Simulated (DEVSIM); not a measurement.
System: Schottky contact on p-type GaP, at 300 K.

Layer 1 from the left is GaP, thickness (μm) 6.20, Na (cm⁻³) 1.3e15, τn (s) 1.1e-8, τp (s) 1.1e-7. Layer 2 from the left is GaP, thickness (μm) 1.30, Na (cm⁻³) 5.4e17, τn (s) 1.1e-7, τp (s) 1.1e-7.

Left contact: Schottky, work function 4.34 eV, emission velocity 1.1e7 cm/s. Right contact: ohmic. Voltage is applied to the left contact. Recombination: SRH at mid-gap, radiative. Mobility is μmin + (μ − μmin)/(1 + (N/Nref)^α).

This is a model device: material constants are rounded textbook-type values typed into the input, and sizes, dopings and lifetimes were drawn at random. Values at 300 K.

GaP: gap (eV) 2.26, affinity (eV) 3.8, permittivity 11.1, Nc (cm⁻³) 1.8e19, Nv (cm⁻³) 1.9e19, μn (cm²/Vs) 250, μp (cm²/Vs) 150, μn,min 10, μp,min 10, Nref,n 4.4e18, Nref,p 1e18, αn 0.8, αp 0.85, B (cm³/s) 1e-13.

Simulated with DEVSIM: 1D drift-diffusion, Boltzmann statistics, complete ionisation; no tunnelling, impact ionisation, image-force lowering or self-heating. Metal contacts follow the ideal Schottky-Mott rule: no Fermi-level pinning, no interface dipoles.

**Question.** What does the simulation give for the dark forward voltage at 1 A/cm², the potential step across the device at zero bias?

**Answer.** dark forward voltage at 1 A/cm² 1.360 V; potential step across the device at zero bias 1.628 V.
